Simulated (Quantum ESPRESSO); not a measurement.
Quantum ESPRESSO run on TiSi2 (C2, 6 atoms in the cell): self-consistent single point.

Method: PBE, GBRV 1.5 ultrasoft (PBE) pseudopotentials (plane waves; Quantum ESPRESSO).

```
TiSi2
1.0
    0.00000     4.12987     4.27569
    2.39668     0.00000     4.27569
    2.39668     4.12987     0.00000
Ti Si
2 4
Direct
  0.50585   0.50585   0.49415
  0.75000   0.75000   0.75000
  0.83743   0.16257   0.83743
  0.16257   0.83743   0.16257
  0.41257   0.08743   0.41257
  0.08743   0.41257   0.08743
```

Reference input (self-consistent single point, DFT, PBE, plane waves, GBRV 1.5 ultrasoft (PBE) pseudopotentials): ecutwfc = 50 Ry; ecutrho = 400 Ry; occupations = smearing; smearing = gaussian; degauss = 0.0073499 Ry; potentials = {Ti: ti_pbe_v1.4.uspp.F.UPF, Si: si_pbe_v1.uspp.F.UPF}; K_POINTS = automatic 4 4 4 0 0 0; conv_thr = 1e-09 Ry; mixing_beta = 0.3. This run's input differs from it in these lines:

```diff
@@ -15,4 +15,4 @@
  occupations = 'smearing'
- smearing = 'gaussian'
- degauss = 0.0073499
+ smearing = 'fermi-dirac'
+ degauss = 0.000734986
 /
@@ -33,3 +33,3 @@
 K_POINTS {automatic}
-4 4 4  0 0 0
+7 7 7  0 0 0
 CELL_PARAMETERS {angstrom}
```

Output (repeated stretches shortened):

```
     Self-consistent Calculation

     iteration #  1     ecut=    50.00 Ry     beta= 0.30

     Threshold (ethr) on eigenvalues was too large:
     Diagonalizing with lowered threshold

     negative rho (up, down):  2.352E-03 0.000E+00

     total energy              =    -277.12068855 Ry
     estimated scf accuracy    <       0.27951175 Ry

     iteration #  2     ecut=    50.00 Ry     beta= 0.30

     negative rho (up, down):  1.996E-03 0.000E+00

     total energy              =    -277.12795931 Ry
     estimated scf accuracy    <       0.05969812 Ry

     iteration #  3     ecut=    50.00 Ry     beta= 0.30

     negative rho (up, down):  1.611E-03 0.000E+00

     total energy              =    -277.12877906 Ry
     estimated scf accuracy    <       0.01377387 Ry

   [... 8 blocks of this kind left out ...]

     iteration # 12     ecut=    50.00 Ry     beta= 0.30

     negative rho (up, down):  1.333E-03 0.000E+00

     total energy              =    -277.13175164 Ry
     estimated scf accuracy    <       0.00000002 Ry

     iteration # 13     ecut=    50.00 Ry     beta= 0.30
     c_bands:  1 eigenvalues not converged

     negative rho (up, down):  1.332E-03 0.000E+00
     End of self-consistent calculation

     Number of k-points >= 100: set verbosity='high' to print the bands.

     the Fermi energy is    12.4793 ev

!    total energy              =    -277.13175165 Ry
     estimated scf accuracy    <          7.3E-10 Ry
     smearing contrib. (-TS)   =      -0.00004455 Ry
     internal energy E=F+TS    =    -277.13170710 Ry

     convergence has been achieved in  13 iterations

     negative rho (up, down):  1.332E-03 0.000E+00

     Forces acting on atoms (cartesian axes, Ry/au):

     atom    1 type  1   force =     0.00000000    0.00000000   -0.02724979
     atom    2 type  1   force =     0.00000000    0.00000000    0.00166098
     atom    3 type  2   force =    -0.00012266   -0.00076536    0.00202911
     atom    4 type  2   force =     0.00012266    0.00076536    0.00202911
   [... lines left out ...]
     Total force =     0.032640     Total SCF correction =     0.000019
   [... lines left out ...]

     negative rho (up, down):  1.332E-03 0.000E+00
          total   stress  (Ry/bohr**3)                   (kbar)     P=        7.22
   0.00007478  -0.00002775  -0.00000000           11.00       -4.08       -0.00
  -0.00002775  -0.00002473   0.00000000           -4.08       -3.64        0.00
  -0.00000000  -0.00000000   0.00009715           -0.00       -0.00       14.29

   JOB DONE.
```

The run converged in 13 iterations. Against the reference run the free energy goes up by 12.0 meV/atom, the pressure goes from 0.63 to 0.72 GPa, the zz stress (positive for compression) goes from -0.17 to 1.43 GPa and the largest force goes from 0.686 to 0.701 eV/Å. The k-mesh and the smearing change together here, so these shifts are numerical and can't be assigned to either alone. Neither run is shown to be converged in them, and the single stress components are the least certain. The full log also holds: “c_bands:  2 eigenvalues not converged”.

The starting cell comes from a database of computed structures (which also holds hypothetical and non-ambient phases and stackings), without a prior relaxation at this level. Its lattice was rescaled by up to half a per cent. It is the C54 phase of TiSi2 (space group Fddd), with one Ti atom moved a little off its site on purpose, which lowers the symmetry to C2. Spin polarisation is off.

Cost on one core of a shared machine: roughly 4 min.
